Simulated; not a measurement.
theta TaN (0 0 1) on alpha cristobalite (1 0 1) (film strained to the substrate, started from cuts of the bulks and a machine-learned relaxation; slabs Si16O32 and N24Ta18, which can lie off the formulas)

A periodic stack without vacuum, theta TaN (0 0 1) on alpha cristobalite (1 0 1) (film strained to the substrate, started from cuts of the bulks and a machine-learned relaxation; slabs Si16O32 and N24Ta18, which can lie off the formulas): substrate slab Si16O32, film N24Ta18, surface cells [[0, 1], [-1, 0]] and [[-3, 0], [-1, -2]], film strained by -1.3 and -0.5 %, outermost planes OSi/OSi and N/N as cut, which need not be the usual terminations and can put a slab off its formula.

The start was prepared with a machine-learned potential, and the result is one local minimum, with the in-plane cell held and forces under 0.04 eV/Å; the film can end far from its bulk form.

Method: PBE (plane waves to 420 eV, PAW). Spin–orbit coupling is left out; the runs are not spin-polarised; PBE gaps are too small against experiment. Its k-point mesh 3×5×1, Fermi–Dirac width 0.05 eV.

| Item | Result |
|---|---|
| interface area | 44.4 Å² |
| period | 28.17 Å |
| heights between the nearest atoms of the two slabs at the two interfaces | 1.33 and 0.34 Å |
| Si–Ta contacts across the interfaces within 1.22 times the sum of covalent radii | 5, mean 3.08 Å |
| O–Ta contacts across the interfaces within 1.22 times the sum of covalent radii | 5, mean 2.08 Å |
| N–Si contacts across the interfaces within 1.22 times the sum of covalent radii | 2, mean 1.77 Å |

```
CELL_PARAMETERS angstrom
      8.73084     0.00061    -0.05461
      0.00050     5.08115     0.13924
      2.00172     0.36966    28.18089
ATOMIC_POSITIONS crystal
  Si 0.95304 0.01865 0.03713
  Si 0.63068 0.10248 0.04915
  Si 0.45820 0.31745 0.13049
  Si 0.95034 0.70051 0.13087
  O  0.10688 0.17492 0.02157
  O  0.47371 0.59558 0.15508
  O  0.51820 0.33764 0.07132
  O  0.80383 0.17939 0.06125
  O  0.57626 0.81910 0.07159
  O  0.97069 0.76434 0.07372
  O  0.99977 0.39810 0.14150
  O  0.28250 0.22306 0.13286
  Si 0.60390 0.79743 0.17192
  Si 0.11942 0.19380 0.16424
  Si 0.15387 0.29298 0.27553
  Si 0.63874 0.70064 0.28301
  O  0.77304 0.72260 0.15071
  O  0.21682 0.58883 0.28246
  O  0.14018 0.25258 0.21920
  O  0.56576 0.10145 0.15579
  O  0.05614 0.89596 0.15966
  O  0.59519 0.77534 0.22918
  O  0.70348 0.40121 0.28699
  O  0.98843 0.25330 0.30437
  Si 0.30056 0.78684 0.31677
  Si 0.80745 0.19001 0.31579
  Si 0.75900 0.24786 0.42846
  Si 0.25062 0.73860 0.42714
  O  0.48372 0.72625 0.31775
  O  0.87235 0.49612 0.43463
  O  0.76497 0.19028 0.37227
  O  0.27834 0.08575 0.29553
  O  0.77262 0.89749 0.29772
  O  0.22401 0.75949 0.37053
  O  0.29380 0.43609 0.44083
  O  0.58599 0.32514 0.44710
  Si 0.91493 0.73249 0.46885
  Si 0.41284 0.22546 0.46274
  Si 0.27883 0.24178 0.56802
  Si 0.93073 0.43091 0.56920
  O  0.09268 0.81976 0.45633
  O  0.35425 0.45719 0.60122
  O  0.39033 0.20466 0.52023
  O  0.80891 0.98961 0.45943
  O  0.38540 0.93914 0.44041
  O  0.88574 0.63369 0.52436
  O  0.11090 0.34760 0.55292
  O  0.26257 0.96045 0.59773
  N  0.80924 0.57534 0.69362
  N  0.48033 0.57736 0.68824
  N  0.64059 0.06484 0.69233
  N  0.14039 0.55283 0.68405
  N  0.31639 0.06538 0.68752
  N  0.98307 0.05592 0.69114
  Ta 0.98084 0.70470 0.72908
  Ta 0.63174 0.71419 0.73140
  Ta 0.80804 0.21374 0.72858
  Ta 0.31337 0.71375 0.64861
  Ta 0.46734 0.23346 0.72554
  Ta 0.14473 0.21986 0.72635
  N  0.79730 0.52840 0.78498
  N  0.47872 0.52524 0.78446
  N  0.63739 0.02282 0.78435
  N  0.12150 0.52102 0.78203
  N  0.29877 0.06172 0.78246
  N  0.96357 0.02869 0.78221
  Ta 0.95612 0.68439 0.83245
  Ta 0.62221 0.68619 0.83761
  Ta 0.79038 0.18626 0.83390
  Ta 0.28910 0.69303 0.82581
  Ta 0.45657 0.19083 0.83161
  Ta 0.12103 0.18929 0.83211
  N  0.78888 0.50042 0.88152
  N  0.43235 0.50351 0.87842
  N  0.61338 0.03249 0.88439
  N  0.11467 0.51050 0.87963
  N  0.27649 0.01337 0.88029
  N  0.94676 0.01226 0.88590
  Ta 0.92804 0.66229 0.93464
  Ta 0.57156 0.64523 0.00965
  Ta 0.76554 0.18625 0.93575
  Ta 0.27434 0.66958 0.93039
  Ta 0.44143 0.18975 0.93476
  Ta 0.10550 0.17150 0.94317
  N  0.74921 0.50438 0.97821
  N  0.41950 0.49951 0.97543
  N  0.59927 0.03859 0.98962
  N  0.09549 0.54676 0.97059
  N  0.29409 0.97512 0.97119
  N  0.90615 0.97651 0.97794
```
